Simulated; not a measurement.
Base system: AlNi3 (space group P6_3/mmc, No. 194; weakly magnetic (sensitive to the mesh)). This is a hypothetical hexagonal polymorph; the known Ni3Al is cubic (L1_2 type).

```
CELL_PARAMETERS angstrom
      5.00438     0.00000     0.00000
     -2.50219     4.33392     0.00000
      0.00000     0.00000     4.02655
ATOMIC_POSITIONS crystal
  Al 0.66667 0.33333 0.25000
  Al 0.33333 0.66667 0.75000
  Ni 0.32870 0.16435 0.75000
  Ni 0.67130 0.83565 0.25000
  Ni 0.16435 0.32870 0.25000
  Ni 0.83565 0.67130 0.75000
  Ni 0.83565 0.16435 0.75000
  Ni 0.16435 0.83565 0.25000
```

The values are results of Kohn–Sham DFT with the PBEsol functional, run with PAW and 420 eV plane waves, without spin-orbit coupling, not measurements.

For the base:

- Volume per atom = 10.92 Å³
- c/a ratio = 0.805

Perturbation: cell and atoms relaxed at a pressure of 0.7 GPa.

Problem. How does this affect the volume per atom?

Solution. The volume per atom falls by 0.04 Å³ (10.92 Å³ → 10.88 Å³).

Problem. Predict the new c/a ratio.

Solution. The c/a ratio remains 0.805.

The magnetic state is the one reached from the starting moments; the real material's order can differ, and small cells can't hold many antiferromagnetic ones. Load acts through the strain it causes; cell and atoms are relaxed under it. Stability against distortions was not tested. Starting moments died away, wholly or in part, for the base; another magnetic solution may exist.
